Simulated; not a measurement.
The parent structure is SnO2 in the rutile structure (space group P4_2/mnm, No. 136; a = 4.828 Å, c = 3.238 Å).

Computed with PBE, no SOC.

Base values:

| Quantity | Result |
|---|---|
| Gap between the host's bands | 0.68 eV |

Perturbation: hole doping at 3.0×10^21 cm⁻³ (0.226 per cell), with a uniform compensating background at fixed cell and a 300 K Fermi–Dirac width.

**Question.** What happens to the gap between the host's bands and Fermi level from band edge?

**Answer.** The gap between the host's bands rises by 0.12 eV, from 0.68 eV to 0.80 eV; the Fermi level relative to the doped band's edge (positive inside the band; to 0.05 eV) amounts to +0.35 eV.

Charged cell with a jellium background: band edges are those of the host's band count, energies are not comparable with the neutral cell, and many-body gap narrowing is missing. Gaps are read on the SCF mesh and a high-symmetry path. Stability against distortions was not tested.
